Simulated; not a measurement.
Consider a periodic stack without vacuum, fluorite-like CuAl2 (0 0 1) on silicon (0 0 1) (film strained to the substrate, faces as cut): substrate slab Si12, film Al8Cu4, surface cells [[1, 0], [1, 1]] and [[1, 0], [1, 1]], film strained by -5.4 and -5.4 %, faces Si/Si and Al/Cu as cut (like faces can put a slab off its formula). Its start:

```yaml
crystal:
  lattice:
    - [3.86787, 0.00000, -0.04261]
    - [0.00000, 3.86787, -0.01663]
    - [-0.32886, -1.09702, 29.31160]
  atoms:
    - { symbol: Si, position: [0.94896, 0.99327, 0.07177] }
    - { symbol: Si, position: [0.44570, 0.94864, 0.02299] }
    - { symbol: Si, position: [0.46467, 0.52800, 0.16476] }
    - { symbol: Si, position: [0.95597, 0.51017, 0.11814] }
    - { symbol: Si, position: [0.98448, 0.05875, 0.25787] }
    - { symbol: Si, position: [0.47529, 0.04356, 0.21129] }
    - { symbol: Si, position: [0.50382, 0.58668, 0.35102] }
    - { symbol: Si, position: [0.99465, 0.57314, 0.30444] }
    - { symbol: Si, position: [0.02338, 0.11557, 0.44447] }
    - { symbol: Si, position: [0.51365, 0.10089, 0.39764] }
    - { symbol: Si, position: [0.54922, 0.67466, 0.53783] }
    - { symbol: Si, position: [0.03943, 0.63228, 0.49131] }
    - { symbol: Al, position: [0.71733, 0.30475, 0.60368] }
    - { symbol: Al, position: [0.21297, 0.83215, 0.61034] }
    - { symbol: Al, position: [0.24022, 0.84001, 0.71614] }
    - { symbol: Al, position: [0.74394, 0.33736, 0.71619] }
    - { symbol: Al, position: [0.76951, 0.38392, 0.82407] }
    - { symbol: Al, position: [0.27069, 0.88072, 0.82402] }
    - { symbol: Al, position: [0.29135, 0.92277, 0.93221] }
    - { symbol: Al, position: [0.79285, 0.42162, 0.93198] }
    - { symbol: Cu, position: [0.72511, 0.81542, 0.66161] }
    - { symbol: Cu, position: [0.25704, 0.35981, 0.77006] }
    - { symbol: Cu, position: [0.77999, 0.90410, 0.87813] }
    - { symbol: Cu, position: [0.29981, 0.43878, 0.98618] }
```

The start was prepared with a machine-learned potential, and the result is one local minimum, with the in-plane cell held and forces under 0.04 eV/Å; the film can end far from its bulk form.

Calculation: PBE (plane waves to 420 eV, PAW). No spin–orbit coupling; the runs are not spin-polarised; PBE gaps are too small against experiment. Its k-point mesh 8×8×1, Fermi–Dirac width 0.05 eV.

Predict the relaxed interface.


- interface area = 15.0 Å²
- period = 29.06 Å
- gaps between the outermost planes at the two interfaces = 1.74 and 1.26 Å
- Al–Si contacts across the interfaces within 1.22 times the sum of covalent radii = 4, mean 2.65 Å
- Cu–Si contacts across the interfaces within 1.22 times the sum of covalent radii = 2, mean 2.31 Å
- estimate of the barrier = withheld, since the two interfaces are unlike
- slope of the mean potential energy in the substrate = -1.3 MV/cm × e
